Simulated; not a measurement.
**TiO2: response to strain**

Take TiO$_{2}$ in the anatase structure (space group I4_1/amd, No. 141) as the base.

Space group I4₁/amd, origin choice 1 (No. 141); a = b = 3.770 Å, c = 9.552 Å, α = β = γ = 90.00°

```tsv
atom	site	symmetry	x	y	z
Ti	4a	-4m2	0.0000	0.0000	0.0000
O	8e	2mm.	0.0000	0.0000	0.2075
```
(The calculation used a cell of 6 atoms; values per cell refer to that cell.)

Strains are applied to the cell and any free atomic positions relax.

Method: plane-wave PAW DFT at the PBEsol level (unnamed code 420 eV), no spin-orbit coupling.

Notes on the quantities. energy relative to the base: free energy F.

```json
[
 {"change": "base", "smallest direct gap": "2.44 eV", "largest internal atomic displacement": "–", "energy relative to the base": "0 meV/atom", "band gap": "2.11 eV", "volume per atom": "11.31 Å³"},
 {"change": "isotropic strain +0.60 %", "smallest direct gap": "2.41 eV", "largest internal atomic displacement": "–", "energy relative to the base": "+2.3 meV/atom", "band gap": "…", "volume per atom": "11.52 Å³"},
 {"change": "isotropic strain +1.20 %", "smallest direct gap": "…", "largest internal atomic displacement": "…", "energy relative to the base": "+8.9 meV/atom", "band gap": "2.08 eV", "volume per atom": "11.72 Å³"},
 {"change": "isotropic strain +1.80 %", "smallest direct gap": "2.33 eV", "largest internal atomic displacement": "0.021 Å", "energy relative to the base": "+20 meV/atom", "band gap": "2.06 eV", "volume per atom": "11.93 Å³"},
 {"change": "isotropic strain +2.40 %", "smallest direct gap": "2.29 eV", "largest internal atomic displacement": "…", "energy relative to the base": "+34 meV/atom", "band gap": "2.05 eV", "volume per atom": "12.15 Å³"},
 {"change": "isotropic strain +3.00 %", "smallest direct gap": "2.25 eV", "largest internal atomic displacement": "0.036 Å", "energy relative to the base": "+52 meV/atom", "band gap": "2.03 eV", "volume per atom": "12.36 Å³"}
]
```

### Question
Complete the table.

### Answer

- isotropic strain +0.60 %, band gap: 2.09 eV
- isotropic strain +1.20 %, smallest direct gap: 2.37 eV
- isotropic strain +1.20 %, largest internal atomic displacement: 0.014 Å
- isotropic strain +2.40 %, largest internal atomic displacement: 0.029 Å

No phonon test of stability was made. All final runs are without spin polarisation.
